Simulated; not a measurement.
Si under load (space group R-3m), the program with r2SCAN with spin-orbit coupling, rigid bands. Condition of this run: uniaxial stress along [111] of -2 GPa (compression positive) (the target of the relaxation). Band gap 0.72 eV, N_c = 3.20e19 cm⁻³ and N_v = 1.19e19 cm⁻³ at 300 K, direction-averaged conductivity masses of 0.286 mₑ (electrons) and 0.330 mₑ (holes). Take k_BT = 0.02585 eV.

Question: What built-in voltage has an abrupt junction with N_A = 1e17 and N_D = 1e17 cm⁻³, all dopants ionised?

Answer: V_bi = E_g/e − (k_BT/e) ln(N_c N_v/(N_A N_D)) = 0.72 − 0.02585 × 10.55 = 0.45 V, for the computed gap.

Question: What thermal injection velocity √(2k_BT/πm) do the direction-averaged masses give for a ballistic channel?

Answer: 1.01e7 cm/s for electrons and 9.37e6 cm/s for holes, a ratio of √(m_h/m_e) = 1.07, for dilute carriers. The load makes the hole mass strongly anisotropic, so a real channel's hole velocity depends on its direction.

Question: Find the intrinsic carrier density and the intrinsic Fermi level.

Answer: n_i = √(N_c N_v) exp(−E_g/2k_BT) = 1.95e19 × exp(−13.93) = 1.7e13 cm⁻³. The level lies (k_BT/2) ln(N_v/N_c) = -13 meV from mid-gap (positive towards the conduction band). Each 0.1 eV added to the gap lowers n_i by a factor of 6.9.

Rigid bands with the computed gap; masses take one relaxation time for all states.
